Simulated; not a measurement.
## A computed series for SiO2: pressure series

Start from SiO₂ in the rutile structure (space group P4_2/mnm, No. 136).

```
SiO2
1.0
    4.23608     0.00000     0.00000
    0.00000     4.23608     0.00000
    0.00000     0.00000     2.69045
Si O
2 4
Direct
  0.00000   0.00000   0.00000
  0.50000   0.50000   0.50000
  0.30698   0.30698   0.00000
  0.80698   0.19302   0.50000
  0.19302   0.80698   0.50000
  0.69302   0.69302   0.00000
```

Cell and atoms are relaxed at each pressure.

Method: PBE, scalar-relativistic without spin-orbit coupling.

```csv
change,density,width of the top valence band
base,4.13 g/cm³,2.56 eV
pressure −2 GPa,4.10 g/cm³,2.53 eV
pressure −1 GPa,(withheld),2.55 eV
pressure 0.9 GPa,4.15 g/cm³,2.57 eV
pressure 2.1 GPa,4.17 g/cm³,2.58 eV
pressure 4.5 GPa,4.20 g/cm³,2.61 eV
pressure 9 GPa,4.27 g/cm³,2.66 eV
pressure 15 GPa,4.35 g/cm³,2.72 eV
pressure 22.5 GPa,4.44 g/cm³,2.79 eV
```

Question: What belongs in the blanks?

Answer: 
- pressure −1 GPa, density: 4.12 g/cm³

The levels and masses belong to the bands next to the band gap. Load acts through the strain it causes; cell and atoms are relaxed under it. No phonon test of stability was made. No other phases were tried under pressure.
